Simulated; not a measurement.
Start from Nb in the diamond structure (space group Fd-3m, No. 227; a hypothetical phase, not in the database extracts checked; relaxed with 0.1 eV smearing).

```
Nb
1.0
    0.00000     2.90659     2.90659
    2.90659     0.00000     2.90659
    2.90659     2.90659     0.00000
Nb
2
Direct
  0.25000   0.25000   0.25000
  0.00000   0.00000   0.00000
```

Cartesian axes are those of the cell as printed.

Computed with an electronic-structure code, PBEsol, PAW, cutoff 420 eV, spin-orbit coupling left out.

For the base:

- Volume per atom = 24.56 Å³

It is then changed as follows: tensile biaxial strain of 2.41 % in the plane normal to [001], as in epitaxy on a mismatched substrate; the out-of-plane cell vector and the atoms relax.

Problem. Predict the new in-plane stress.

Solution. The mean in-plane stress (compression positive) amounts to +81.2 GPa.

Problem. How does this affect the energy relative to the base?

Solution. The energy shrinks by 0.383 eV/atom.

Problem. How does this affect the volume per atom?

Solution. The volume per atom shrinks by 8.60 Å³ (24.56 Å³ → 15.96 Å³).

Whether these cells are dynamically stable was not tested. The final runs are not spin-polarised. Under this strain the cell collapses along [001] (height of the conventional cell 5.81 Å → 3.60 Å) into a denser tetragonal structure (I4_1/amd) of lower energy, which is under strong in-plane compression although the strain is tensile. The changes above are those of this collapse, not the elastic response of the diamond structure. Ordinary bcc Nb is non-magnetic; whether these hypothetical structures would carry moments is not settled by runs without spin polarisation.
